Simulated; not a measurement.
Base system: GaN in the zinc blende structure (space group F-43m, No. 216).

```xyz
2
Lattice="0.0000 2.2743 2.2743 2.2743 0.0000 2.2743 2.2743 2.2743 0.0000" Properties=species:S:1:pos:R:3 pbc="T T T"
N      3.4114     3.4114     3.4114
Ga     0.0000     0.0000     0.0000
```

Cartesian axes are those of the cell as printed.

Method: PBE (PAW; 420 eV plane waves; scalar-relativistic without spin-orbit coupling).

Free-standing slabs (2 atom(s) a layer) normal to [110] with 15 Å of vacuum; in-plane cell held at bulk.

One change was made to it. Results:

```tsv
quantity	base	after
shortest interatomic distance	1.970 Å	1.863 Å
band gap	1.54 eV	1.21 eV
gap character	–	indirect, U → Γ
```

Task: Which of these changes matches the shifts?
A. 7 layers
B. 1 layer
C. 3 layers
D. 6 layers
E. 2 layers

Result: C, 3 layers. For comparison, the band gap in the other runs: 6 layers gives 1.46 eV; 1 layer gives 1.55 eV; 2 layers gives 2.18 eV; 7 layers gives 1.42 eV.

Whether these cells are dynamically stable was not tested. This is not the structure that GaN has at room temperature and ambient pressure. k-point labels follow each cell's own Brillouin zone.
